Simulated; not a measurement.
Defect: Br vacancy in CaBr2 (Pnnm), charge state +1. The step: a nearby Br atom hops onto the vacant site; the atom moves 3.84 Å along (0.46, 0.14, 0.48) of the unit cell; the moving atom starts with neighbours Ca at 2.88, Ca at 2.93, Ca at 3.00 Å and ends with Ca at 2.91, Ca at 2.94, Ca at 2.97 Å. A PBE band (plane-wave PAW, the Γ point alone, 48 host sites, 38 SCF runs with any check of the saddle's order, static, no finite-size correction) gives a forward barrier of 0.32 eV. The saddle point's order was not checked. The charge state is imposed; whether it is stable for some Fermi level was not computed. Forms of the defect that were not tried may lie lower.

Single points at the band's start and saddle point can refine it. Rough cost of one point, in units of the band's mean SCF on the same machine:

| Level | Cost of one point |
|---|---|
| PBE, a 2×2×2 k-point mesh shifted by half a step | about 8 |
| HSE06, Γ point alone | about 20 |

Question: Which of these move the barrier by more than 0.1 eV, and how far does each move it?

Answer: Not one does. PBE, a 2×2×2 k-point mesh shifted by half a step: +0.06 eV; HSE06, Γ point alone: +0.02 eV. Each functional is compared with PBE at the same k-points.

The program is a first-principles code.
